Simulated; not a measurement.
Step 1 of the relaxation of Ru vacancy + Re on the Ru site in hcp Ru, charge 0: positions (Å) and forces (eV/Å). The numbers are results of PBE, PAW (plane waves to 420 eV), not measurements. 4×4×4 shifted k-points, no spin polarisation. The relaxation began from host sites. No random moves were made, so the site's symmetry is held.

```
47
Lattice="8.1642 0.0000 0.0000 0.0000 9.4272 0.0000 0.0000 0.0000 8.5861" Properties=species:S:1:pos:R:3:forces:R:3 pbc="T T T"
Re     0.0000     3.1429     3.2198    0.0000   -0.5224   -0.0703
Ru     1.3607     0.7861     3.2198   -0.4208    0.3813   -0.0009
Ru     1.3607     3.9275     1.0733   -0.0699   -0.1560    0.0543
Ru     0.0000     1.5707     5.3663    0.0000   -0.0848    0.1132
Ru     0.0000     3.1429     7.5128    0.0000   -0.4969   -0.0530
Ru     1.3607     0.7861     7.5128   -0.3616    0.2902    0.0370
Ru     1.3607     3.9275     5.3663   -0.1694   -0.0258   -0.0944
Ru     0.0000     6.2843     1.0733    0.0000   -0.0240   -0.0249
Ru     0.0000     7.8565     3.2198    0.0000    0.2457    0.0020
Ru     1.3607     5.4997     3.2198   -0.0741    0.0531    0.0108
Ru     1.3607     8.6411     1.0733   -0.0442    0.0657   -0.0096
Ru     0.0000     6.2843     5.3663    0.0000    0.0008    0.0208
Ru     0.0000     7.8565     7.5128    0.0000    0.2355    0.0166
Ru     1.3607     5.4997     7.5128   -0.0357    0.0985   -0.0466
Ru     1.3607     8.6411     5.3663    0.0683    0.1301    0.0303
Ru     2.7214     1.5707     1.0733    0.2366   -0.0084   -0.0407
Ru     2.7214     3.1429     3.2198   -0.0974   -0.1419    0.0350
Ru     4.0821     0.7861     3.2198    0.0000   -0.0807   -0.0137
Ru     4.0821     3.9275     1.0733    0.0000   -0.0088    0.0053
Ru     2.7214     1.5707     5.3663   -0.0576   -0.1010   -0.0416
Ru     2.7214     3.1429     7.5128   -0.1218   -0.1386    0.0443
Ru     4.0821     0.7861     7.5128    0.0000   -0.0739    0.0175
Ru     4.0821     3.9275     5.3663    0.0000   -0.0750    0.0229
Ru     2.7214     6.2843     1.0733   -0.3599    0.0562    0.0033
Ru     2.7214     7.8565     3.2198    0.0718   -0.0763   -0.0348
Ru     4.0821     5.4997     3.2198    0.0000    0.0547    0.0915
Ru     4.0821     8.6411     1.0733    0.0000    0.0239   -0.0136
Ru     2.7214     6.2843     5.3663   -0.0076    0.0033    0.0190
Ru     2.7214     7.8565     7.5128    0.0518   -0.0718    0.0198
Ru     4.0821     5.4997     7.5128    0.0000    0.0184   -0.0793
Ru     4.0821     8.6411     5.3663    0.0000    0.0705   -0.0056
Ru     5.4428     1.5707     1.0733   -0.2366   -0.0084   -0.0407
Ru     5.4428     3.1429     3.2198    0.0974   -0.1419    0.0350
Ru     6.8035     0.7861     3.2198    0.4208    0.3813   -0.0009
Ru     6.8035     3.9275     1.0733    0.0699   -0.1560    0.0543
Ru     5.4428     1.5707     5.3663    0.0576   -0.1010   -0.0416
Ru     5.4428     3.1429     7.5128    0.1218   -0.1386    0.0443
Ru     6.8035     0.7861     7.5128    0.3616    0.2902    0.0370
Ru     6.8035     3.9275     5.3663    0.1694   -0.0258   -0.0944
Ru     5.4428     6.2843     1.0733    0.3599    0.0562    0.0033
Ru     5.4428     7.8565     3.2198   -0.0718   -0.0763   -0.0348
Ru     6.8035     5.4997     3.2198    0.0741    0.0531    0.0108
Ru     6.8035     8.6411     1.0733    0.0442    0.0657   -0.0096
Ru     5.4428     6.2843     5.3663    0.0076    0.0033    0.0190
Ru     5.4428     7.8565     7.5128   -0.0518   -0.0718    0.0198
Ru     6.8035     5.4997     7.5128    0.0357    0.0985   -0.0466
Ru     6.8035     8.6411     5.3663   -0.0683    0.1301    0.0303
```

The cell's energy here lies 0.10 eV above the relaxed end, reached after 4 steps.
